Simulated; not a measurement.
Sc on the 1x1 (100) surface of rock-salt TiN (cut with top plane N + Ti), one in a 2x1 cell, energies for each (18.0 Å²). Energies are against an atom of hcp Sc, without zero-point or thermal terms; each row is named by its start.

Host crystal: rock-salt TiN, a metal or without a clear band gap (PBE).

Computed with PBE (plane waves to 420 eV, PAW).

Set-up: 17 atoms, 6.5 Å thick at the start under the adsorbate (thin: gaps and levels are the slab's own); mesh 5x10x1; 0.1 eV smearing; dipole correction on; 8 atoms held, the rest relaxed; each run with such symmetry as its start has; no spin, no spin-orbit, no U, no dispersion correction.

A negative adsorption energy means that the adsorbate is more stable on the surface than in its reference. Starts that drift may end in the same place. Heights count from the host atoms within 0.3 Å of the top one.

```csv
starting site,E_ads (eV),height (Å),nearest host atom (Å),bonded to,Δ work function (eV),lateral drift (Å)
top N,0.74,2.14,N 2.08,N + 4 Ti,-0.06,0.0
top Ti,2.58,2.91,Ti 2.96,Ti,0.45,0.0
hollow N-N-Ti-Ti,1.13,1.96,N 2.41,2 N + 2 Ti,0.40,0.0
bridge N-Ti (span 2.1 Å),0.73,2.14,N 2.08,N + 4 Ti,-0.06,1.1
```
